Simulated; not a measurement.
## A computed series for HfB2: response to strain

Take HfB$_{2}$ (space group P6/mmm, No. 191; a = 3.1457 Å, c = 3.4863 Å; relaxed with 0.1 eV smearing) as the base. Axes: x lies along a and z along c of the hexagonal cell.

Strains are applied to the cell and any free atomic positions relax.

All numbers come from Kohn–Sham DFT with the PBE functional, run with PAW and 420 eV plane waves, no spin-orbit coupling.

Notes on the quantities. energy relative to the base: free energy F.

| uniaxial strain ε_xx (%) | energy relative to the base (meV/atom) |
|---|---|
| 0 | 0.0 |
| 0.5 | 0.5 |
| 1 | 1.8 |
| 1.5 | 4.0 |
| 2 | 7.1 |
| 2.5 | ? |
| 3 | 15.6 |

### Question
Fit ΔE = Aε² + Bε³ (ε in %) to the rows shown and predict the withheld row.

### Answer
Least squares on the printed values gives A = 1.84 and B = -0.037 meV/atom (largest residual 0.0 meV/atom); this predicts 11.0 meV/atom, and the run gives 11.0 meV/atom, in agreement.

No phonon test of stability was made. The final runs are not spin-polarised.
